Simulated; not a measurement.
## La2O3: pressure series

Start from La2O3 (space group P-3m1, No. 164; a = 3.9403 Å, c = 6.1880 Å).

Cell and atoms are relaxed at each pressure.

Levels (PAW): PBE (420 eV, scalar-relativistic without spin-orbit coupling); PBEsol (420 eV, scalar-relativistic without spin-orbit coupling).

The base cell above is that of PBE; each level relaxes its own structures.

```json
[
 {"case": "pressure −2 GPa", "band gap, PBE": "3.82 eV", "band gap, PBEsol": "3.77 eV"},
 {"case": "pressure −1 GPa", "band gap, PBE": "3.83 eV", "band gap, PBEsol": "3.77 eV"},
 {"case": "pressure 3 GPa", "band gap, PBE": "3.85 eV", "band gap, PBEsol": "3.77 eV"},
 {"case": "pressure 7 GPa", "band gap, PBE": "3.87 eV", "band gap, PBEsol": "3.75 eV"},
 {"case": "pressure 15 GPa", "band gap, PBE": "3.84 eV", "band gap, PBEsol": "3.69 eV"},
 {"case": "pressure 30 GPa", "band gap, PBE": "3.74 eV", "band gap, PBEsol": "3.61 eV"},
 {"case": "pressure 50 GPa", "band gap, PBE": "3.70 eV", "band gap, PBEsol": "3.60 eV"},
 {"case": "pressure 75 GPa", "band gap, PBE": "3.68 eV", "band gap, PBEsol": "3.56 eV"},
 {"case": "pressure 100 GPa", "band gap, PBE": "3.62 eV", "band gap, PBEsol": "3.46 eV"}
]
```

PBE lies above PBEsol in every row, by about 0.05 eV to 0.16 eV. They disagree on the trend at low pressure: the PBE gap rises up to 7 GPa and then falls, while the PBEsol gap stays flat up to 3 GPa and then falls.

Load acts through the strain it causes; cell and atoms are relaxed under it. Stability against distortions was not tested. No other phases were tried under pressure.
